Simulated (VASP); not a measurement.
**RbCl: energy against volume**

RbCl (rock salt, Fm-3m, 35.049 Å³/atom and stress up to 0.01 GPa in the relaxed cell, cube axes along x, y and z) under an equal strain ε along all three axes. PBEsol in VASP (plane waves, PAW), 480 eV, 8×8×8 Γ-centred mesh, Gaussian smearing 0.05 eV; ions are relaxed, or left where forces stay under 0.02 eV/Å, within the symmetry of each cell.

Here V stands for volume and E for E less E0.

```
volume (Å³/atom)  E less E0 (meV/atom)  pressure (GPa)
----------------  --------------------  --------------
32.9882                           7.62            1.17
33.4957                           4.29            0.84
34.0084                           1.95            0.53
34.5262                           0.55            0.25
35.0494                           0.00           -0.01
35.5777                           0.28           -0.25
36.1114                           1.33           -0.47
36.6504                           3.11           -0.67
37.1947                           5.55           -0.85
38.2994                              ?               ?
```

The 9 complete rows are fitted with the third-order Birch-Murnaghan form, a cubic in V^(-2/3), E against V. With u = V^(-2/3) - 0.0934, the rows have u = 0.0038212, 0.0028367, 0.0018670, 0.0009121, -0.0000288, -0.0009554, -0.0018685, -0.0027681, -0.0036545. Least squares gives E = 0.007 + 156.2·u + 468953·u² + 3009011·u³. Residuals (row less fit): 0.001, -0.002, -0.003, 0.008, -0.003, -0.003, -0.003, 0.006, -0.002; standard error 0.005 (degrees of freedom: 5). Its minimum lies at u = -0.0001668, so V0 = (0.0932332)^(-3/2) = 35.13. There d²E/du² = 934900 and d³E/du³ = 1.805e7, so B0 = (4/9) × 35.13^(-7/3) × 934900 × 0.160218 = 16.5 GPa (the last factor turns the table's units into GPa), and B0' = 4 + (2/3) × 0.0932332 × (1.805e7)/934900 = 5.2. B0' rests on the cubic coefficient alone and has a standard error of 0.1 from these residuals.

Problem. Predict the withheld E at V = 38.2994 from the fit, and compare with the calculation.

Solution. u = -0.0053886, so E = 0.007 + 156.2 × (-0.0053886) + 468953 × (-0.0053886)² + 3009011 × (-0.0053886)³ = 12.311 meV/atom. The calculation gives 12.34 meV/atom, 0.029 meV/atom above the prediction (0.2 % of the range of E in the table). The row lies outside the fitted rows, so this is an extrapolation. The scatter of the fitted rows lies at the last printed digit.

Other structures, which can take over under pressure, weren't tried. The same form fitted to the pressure column gives B0' = 5.1; series where the two differ by over 0.4 aren't shown. Rows are the converged runs of the series near zero and its far end, less any whose ions stayed unrelaxed beside relaxed ones; series whose fitted rows scatter by over a few per cent of the range, as at a crossing or softening among them, aren't shown in this form.
